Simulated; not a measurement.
Al on the Nb site (Al_Nb) in ferroelectric LiNbO3: one set of geometries, relaxed with PBE, evaluated (PAW, plane waves to 420 eV, 500 eV under r2SCAN) with PBE, r2SCAN.

Set-up: 120-site cell; 2×2×2 Γ-centred k-points; start: the Nb site; charged states image-corrected; energies good to tenths of an eV; flagged in the runs: a host whose relaxation on this sampling wasn't shown to rest, a strain field that reaches the edge of the cell.

| quantity | PBE | r2SCAN |
|---|---|---|
| host gap (eV) | 3.53 | 3.94 |
| ε(+1/0) above the VBM (eV) | 0.21 | 0.44 |
| ε(0/−1) above the VBM (eV), not thermodynamic with PBE or r2SCAN | 0.40 | 0.68 |
| ε(−1/−2) above the VBM (eV), not thermodynamic with PBE or r2SCAN | 0.38 | 0.63 |
| largest moment on one atom at charge +1 (μB) | 0.73 | 0.79 |
| neutral formation energy against fcc Al, bcc Nb (eV) | 4.82 | 5.12 |
| largest moment on one atom at charge 0 (μB) | 0.47 | 0.52 |
| largest moment on one atom at charge −1 (μB) | 0.44 | 0.53 |

PBE narrows the gap by 0.41 eV against r2SCAN, the highest level run, and puts the levels shown 0.25 eV lower above the valence-band maximum on average (from the rounded values).

The program is a code for electronic structure.
